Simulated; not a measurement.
Abridged output:

```
Relaxation: its limit of steps is 50 (relax.max_steps)
Pseudopotential: Zr, paw, valence charge 12
Pseudopotential: O, paw, valence charge 6
Crystal: 6 atoms, lattice volume = 72.486 Å³
Basis set: ecut = 420 eV, 1421 PW (Γ), exchange–correlation on 50×54×72 points (8 copies of the dense FFT grid, shifted against one another)
Bands: 30, of which v1, the nominal top of the filled ones, is band 24 counted from 1 (23 counted from 0)
Symmetry: 8 space group operations
k-points: 100 of 486
Functional: x = pbe(κ = 0.804, μ = 0.2195149727645171), c = pbe(β = 0.06672455060314922)
SCF iter   1: F=—  HF=-10647.830336 eV  |F-HF|=—  |Δ(HF+E_count)|=         —  Δρ=5.30e-2  dr2=1.84e0  ethr=3.10e-3  ⟨swp⟩=5.3  Hψ=12153  notcnv=0
SCF iter   2: F=—  HF=-10647.727280 eV  |F-HF|=—  |Δ(HF+E_count)|=   1.03e-1  Δρ=3.19e-2  dr2=5.05e-1  ethr=3.10e-3  ⟨swp⟩=2.9  Hψ=5619  notcnv=0  defer=154
SCF 1 converged in 10 iterations: F = -10647.749775 eV  dr2 = 7.13e-11
relax step   1: F+E_penalty+E_count = -10647.74977466 eV  Δ(F+E_penalty+E_count) = +0.000e0 eV  max|allowed force component| = 7.546e-1 eV/Å  Δτ_max = 0.0000 Å  (10 SCF iters, accepted)
Crystal: 6 atoms, lattice volume = 72.486 Å³
SCF iter   1: F=—  HF=-10647.773563 eV  |F-HF|=—  |Δ(HF+E_count)|=         —  Δρ=6.29e-3  dr2=1.67e-2  ethr=3.54e-5  ⟨swp⟩=2.0  Hψ=10111  notcnv=0  defer=185
SCF iter   2: F=—  HF=-10647.771426 eV  |F-HF|=—  |Δ(HF+E_count)|=   2.14e-3  Δρ=2.74e-3  dr2=2.82e-3  ethr=3.48e-5  ⟨swp⟩=2.0  Hψ=4316  notcnv=0  defer=185
SCF 2 converged in 9 iterations: F = -10647.771409 eV  dr2 = 3.61e-11
relax step   2: F+E_penalty+E_count = -10647.77140906 eV  Δ(F+E_penalty+E_count) = -2.163e-2 eV  max|allowed force component| = 4.145e-1 eV/Å  Δτ_max = 0.0380 Å  (9 SCF iters, accepted)
Crystal: 6 atoms, lattice volume = 72.486 Å³
SCF iter   1: F=—  HF=-10647.777706 eV  |F-HF|=—  |Δ(HF+E_count)|=         —  Δρ=1.79e-3  dr2=1.36e-3  ethr=2.33e-5  ⟨swp⟩=2.0  Hψ=6568  notcnv=0  defer=186
SCF iter   2: F=—  HF=-10647.777520 eV  |F-HF|=—  |Δ(HF+E_count)|=   1.86e-4  Δρ=7.59e-4  dr2=2.22e-4  ethr=2.83e-6  ⟨swp⟩=2.6  Hψ=5432  notcnv=0  defer=186
SCF 3 converged in 8 iterations: F = -10647.777519 eV  dr2 = 3.53e-11
relax step   3: F+E_penalty+E_count = -10647.77751945 eV  Δ(F+E_penalty+E_count) = -6.110e-3 eV  max|allowed force component| = 9.452e-2 eV/Å  Δτ_max = 0.0111 Å  (8 SCF iters, accepted)
Crystal: 6 atoms, lattice volume = 72.486 Å³
[...]
SCF converged after 9 iterations
Free energy (F): -10647.779898 eV
Internal energy: -10647.779898 eV  (E = F + TS)
E sigma→0 (E₀):  -10647.779898 eV
Fermi energy:    12.042483 eV
--- Forces (eV/Å), atoms counted from 1 ---
  atom   1  Zr     0.00000000     0.00000000     0.00040532
  atom   2  Zr     0.00000000     0.00000000    -0.00040532
  atom   3  O      0.00000000     0.00000000    -0.00214055
  atom   4  O      0.00000000     0.00000000     0.00191517
  atom   5  O      0.00000000     0.00000000     0.00214055
  atom   6  O      0.00000000     0.00000000    -0.00191517
--- Stress (GPa, compression-positive) ---
       -8.869269       0.000000       0.000000
        0.000000     -13.188001       0.000000
        0.000000       0.000000      -1.528337
  P = ⅓ Tr σ = -7.8619 GPa (-78.619 kbar)
--- Relaxed structure (4 steps of the walk, 4 accepted, 0 SCFs on fresh bases) ---
  atoms:
    - { symbol: Zr, position: [0.0, 0.0, 0.004975363951379834] }
    - { symbol: Zr, position: [0.5, 0.49999999999999994, 0.49502463604862007] }
    - { symbol: O, position: [0.0, 0.49999999999999994, 0.18540026394193648] }
    - { symbol: O, position: [0.0, 0.49999999999999994, 0.6860365208084519] }
    - { symbol: O, position: [0.5, 0.0, 0.3145997360580635] }
    - { symbol: O, position: [0.5, 0.0, 0.8139634791915479] }
```

Q: What was computed, and what are the main results?

A: ZrO2, 6 atoms in the cell, with PBE (PAW; 420 eV plane waves; no SOC), earlier PAW set. The last SCF converged to F = -10647.779898 eV, or -1774.6300 eV per atom, at a pressure of -7.86 GPa. The total energy compares only with runs of the same code, potentials and settings.

The cells carry an imposed strain or load. No phonon test of stability was made. The cell was made from ZrO₂ (space group P4_2/nmc, No. 137) by this change: uniaxial strain ε_yy = +4.63 %. This is not the structure that ZrO2 has at room temperature and ambient pressure.

Keys are those of the program.
